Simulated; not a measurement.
**CoPtO2 (R-3m, No. 166, 4 atoms in the cell; start mp-19210): cohesive energy by level of theory**

No measured value is used here.

| level (code) | value (eV/atom) | cell (Å³/atom) |
|---|---|---|
| LDA | 6.49 | 9.81 |
| PBE | 5.04 | 10.52 |
| PBEsol | 5.67 | 10.09 |
| PBE-D3(BJ) | 5.35 | 10.30 |
| r²SCAN | 5.10 | 10.22 |
| r²SCAN+rVV10 | 5.32 | 10.13 |

Free atoms are spin-polarised, in the lowest state found; at levels without +SOC their spin–orbit coupling is left out.  Density-functional levels without +SOC have no spin–orbit coupling, which shifts binding energies of heavy elements. LDA, PBEsol, r²SCAN, r²SCAN+rVV10: the run has no spin polarisation, so it can have missed a magnetic state. LDA, PBE, PBEsol, PBE-D3(BJ), r²SCAN, r²SCAN+rVV10: the relaxation could not lower the start's symmetry, so the cell can be a saddle point above a distorted one. PBE, PBEsol, PBE-D3(BJ): the free atom's electronic state is in doubt. At PBE and PBE-D3(BJ) the platinum atom was set with no magnetic moment, whereas the real atom's ground state is a triplet. PBE-D3(BJ): an interatomic distance lies near a switch of the dispersion term, which can move the cell. Each level is taken at its own relaxed cell. Cutoffs differ between the levels. The program's density-functional and Hartree–Fock values are scalar-relativistic unless marked +SOC, with PAW data made under PBE.

A start named mp-… is a Materials Project structure, which need not be a measured phase.

The program is a first-principles code.
